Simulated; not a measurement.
```
CELL_PARAMETERS angstrom
      3.89047     0.00000     0.00000
      0.00000     3.89047     0.00000
      1.94524    -1.94524     2.69216
ATOMIC_POSITIONS crystal
  Ag 0.00000 0.00000 0.00000
  Cl 0.50000 0.50000 0.00000
```

No spin polarisation.

Calculations: PBEsol/PAW, no SOC. Γ-centred 10×10×10 mesh, Fermi–Dirac width 0.05 eV.

What band gap does the calculation give?

0.66 eV.

What is the computed mean in-plane stress (compression positive)?

-0.6 GPa.

Estimate the smallest direct gap.

2.99 eV.

The cells carry an imposed strain or load. No phonon test of stability was made. The cell was made from AgCl in the rock salt structure (space group Fm-3m, No. 225) by this change: biaxial strain +1.00 %, plane normal [001], relaxed out of plane.
